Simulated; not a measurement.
## CoAl (model structure, Pm-3m, No. 221)

Method: r²SCAN (plane waves, PAW).

Settings: plane-wave cutoff 560 eV, 14×20×14 k mesh (along the axes of the cell as run), Fermi–Dirac smearing 0.05 eV, spin-polarised with parallel moments, scalar-relativistic PAW data made under PBE.

Cell (relaxed at this level):

```cif
data_Al2Co2
_chemical_formula_sum 'Co2 Al2'
_space_group_name_H-M_alt 'P 1'
_space_group_IT_number 1
_cell_length_a 3.99223
_cell_length_b 2.82348
_cell_length_c 3.99224
_cell_angle_alpha 90.000
_cell_angle_beta 90.000
_cell_angle_gamma 90.000
loop_
_space_group_symop_operation_xyz
  'x, y, z'
loop_
_atom_site_label
_atom_site_type_symbol
_atom_site_fract_x
_atom_site_fract_y
_atom_site_fract_z
_atom_site_occupancy
Co1 Co 0.25000 0.00000 0.75000 1
Co2 Co 0.75000 0.00000 0.25000 1
Al1 Al 0.25000 0.50000 0.25000 1
Al2 Al 0.75000 0.50000 0.75000 1
```
Starting moments (μB, in the order of the record's atoms Co Co Al Al): 3.0 3.0 0.0 0.0.

| Property | Value |
|---|---|
| band gap | none |
| magnetic moment (largest site, within a sphere) | 0.15 μB |
| bulk modulus B0 | 195 GPa |

Note: the magnetic order was assumed, not searched for or taken from measurement; the bulk modulus is −V dP/dV from two relaxed cells at ±2 % in volume; moments this small hang on the smearing and the k mesh, and in weak itinerant magnets such levels tend to give too much; the moments ended far under their starting size, a low-moment state that need not be the lowest; the cell keeps the symmetry of its start, so it can be a saddle point.

Moments are spin moments.

The computed numbers hold no vibrational or temperature effects.

It cost around 17 core-minutes (rough) of CPU time.

A model structure was made by putting elements into a prototype or built by hand; it is no filed structure, need not be a known phase, and can be a saddle point held by its symmetry.
